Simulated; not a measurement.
hypothetical rock salt GaAs with two functionals, As on a Ga site (antisite)

The parent structure is a 16-atom supercell of GaAs in the rock salt structure (space group Fm-3m, No. 225; a = 5.392 Å; a hypothetical phase, not in the database extracts checked) at its relaxed geometry.

(Cell as relaxed with PBE.)

Levels (PAW): PBE (420 eV, no spin-orbit coupling); PBEsol (420 eV, no spin-orbit coupling).

Each level relaxes its own structure.

Perturbation: one Ga atom is replaced by As, atoms relaxed at fixed cell, starting from a slightly rattled geometry.

```tsv
quantity	PBE	PBEsol
pressure	0.4 GPa	?
```

**Question.** What does PBEsol give?

**Answer.** 
- pressure, PBEsol: 0.5 GPa

Neither level is exact; PBEsol is the comparison here, not a measurement.

In so small a cell the defect repeats every few ångströms: this is an ordered compound, not a dilute defect. All final runs are without spin polarisation.
